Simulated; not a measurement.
## Li3N, point defects

The parent structure is a 16-atom supercell of Li$_{3}$N (space group P6/mmm, No. 191; a = 3.607 Å, c = 3.845 Å) at its relaxed geometry.

One neutral defect a cell, atoms relaxed at fixed cell.

Level of theory: PBEsol, PAW, cutoff 420 eV, no SOC.

```json
[
 {"variant": "perfect supercell", "largest displacement of a host atom from its site in the perfect cell": "–", "pressure": "0.0 GPa"},
 {"variant": "N vacancy", "largest displacement of a host atom from its site in the perfect cell": "0.83 Å", "pressure": "2.0 GPa"},
 {"variant": "Lu on a Li site, symmetric start", "largest displacement of a host atom from its site in the perfect cell": "0.11 Å", "pressure": "10.1 GPa"},
 {"variant": "Li on a N site (antisite)", "largest displacement of a host atom from its site in the perfect cell": "1.55 Å", "pressure": "4.5 GPa"}
]
```

The magnetic state is the one reached from the starting moments; the real material's order can differ, and small cells can't hold many antiferromagnetic ones. The cell is small, so the values are those of an ordered compound at a high defect concentration; dilute-limit values will differ. The mesh was chosen for an insulator and is coarse for the gapless case. Defects with a symmetric start kept the site's symmetry and may sit on a saddle; the others started slightly shaken. Seeded moments were not kept for N vacancy, Lu on a Li site and Li on a N site (antisite).
